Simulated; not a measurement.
**From total energies to the order of phases: HfO2 with two La and one O vacancy**

Cells of 16 cation and 32 anion sites of HfO2, atoms and cell relaxed at PBE from the phase named, static lattice at 0 K. Energies are per cation site over the monoclinic cell of the same make-up. Metal guests replace cations. Two guests sit on neighbouring sites. A vacancy empties an O site next to the guests. One such O site was tried in each phase, so another kind of O site may give a lower energy. These are ordered model cells; other placings weren't searched. A relaxation keeps the symmetry of its start, so cells that end above P1 had no distortion open that lowers it, and may be saddles; none was kicked.

Plane-wave PAW runs of the program, PBE at 420 eV, r2SCAN at 500 eV on the PBE geometry, without spin–orbit coupling or a Hubbard term. No spin polarisation.

```
phase                   total energy of the cell, PBE (eV)  volume (Å³)  highest filled to lowest empty level, PBE (eV)  space group at the end
----------------------  ----------------------------------  -----------  ----------------------------------------------  ----------------------
monoclinic                                     -250273.148        590.3                                            3.54                      P1
polar orthorhombic                             -250272.121        573.5                                            2.95                      P1
antipolar orthorhombic                         -250272.367        567.0                                            3.29                      P1
tetragonal                                     -250272.098        565.8                                            3.62                    Cmm2
```

Question: Give each phase's energy per cation site against the monoclinic cell, and name the lowest of the phases shown.

Answer: 
- polar orthorhombic: (-250272.121 − (-250273.148)) eV / 16 = +64 meV
- antipolar orthorhombic: (-250272.367 − (-250273.148)) eV / 16 = +49 meV
- tetragonal: (-250272.098 − (-250273.148)) eV / 16 = +66 meV

The monoclinic cell is the lowest of those shown, at 0 K; surfaces, strain and heat, which films add, aren't in these numbers. On the same geometries r2SCAN gives +52 meV (polar orthorhombic), +27 meV (antipolar orthorhombic), +42 meV (tetragonal).
